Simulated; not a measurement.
Consider CaSe in the rock salt structure (space group Fm-3m, No. 225; a = 5.958 Å). Axes: x, y, z lie along the cube axes.

Level of theory: plane-wave PAW DFT at the PBE level (unnamed code 420 eV), no SOC.

Now apply this change: the cell is scaled by 1.0050 in all directions, atoms relaxed at fixed cell.

Q: Predict the stress tensor and what it implies for the stiffness.

A: Stress of the strained cell less that of the base (GPa, compression positive):
```
  -0.69    0.00    0.00
   0.00   -0.69    0.00
   0.00    0.00   -0.69
```

Then B = −ΔP/(ΔV/V₀) with ΔV/V₀ = 0.0151 gives secant stiffness values (nonlinear terms included at this strain): B ≈ 46 GPa.

No phonon test of stability was made.
